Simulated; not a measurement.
The parent structure is BN in the zinc blende structure (space group F-43m, No. 216).

```yaml
crystal:
  lattice:
    - [0.00000, 1.81234, 1.81234]
    - [1.81234, 0.00000, 1.81234]
    - [1.81234, 1.81234, 0.00000]
  atoms:
    - { symbol: B, position: [0.00000, 0.00000, 0.00000] }
    - { symbol: N, position: [0.25000, 0.25000, 0.25000] }
```

Cartesian axes are those of the cell as printed.

Method: PBE (PAW, no spin-orbit coupling).

Strains are applied to the cell and any free atomic positions relax.

One change was made to it. Results:

| quantity | base | after |
|---|---|---|
| electron mass | 0.91 mₑ along k, 0.30 mₑ across (at X) | 0.88 mₑ along k, 0.30 mₑ across (at X) |
| energy relative to the base (free energy F) | 0 meV/atom | +3.3 meV/atom |
| valley order (the lowest conduction-band minima on the path, energy above the VBM, named in the base's zone) | X along ⟨100⟩ 4.46 eV | X along [001] 4.21 eV; X along [100] 4.47 eV |

### Question
Name the change that was made.
(A) uniaxial strain ε_zz = +2.00 %
(B) uniaxial strain ε_zz = −1.50 %
(C) uniaxial strain ε_zz = +0.50 %
(D) uniaxial strain ε_zz = +1.00 %
(E) uniaxial strain ε_zz = −2.50 %

### Answer
B, uniaxial strain ε_zz = −1.50 %. For comparison, the valley order in the other runs: uniaxial strain ε_zz = +2.00 % gives X along [010] 4.27 eV; X along [001] 4.60 eV; uniaxial strain ε_zz = +0.50 % gives X along [010] 4.41 eV; X along [001] 4.50 eV; uniaxial strain ε_zz = +1.00 % gives X along [010] 4.36 eV; X along [001] 4.53 eV; uniaxial strain ε_zz = −2.50 % gives X along [001] 4.04 eV; X along [100] 4.48 eV.

The levels and masses belong to the bands next to the band gap. Masses are band curvatures over ±0.01 Å⁻¹ around the edge. Along k means along the line from Γ to the band edge. Whether these cells are dynamically stable was not tested.
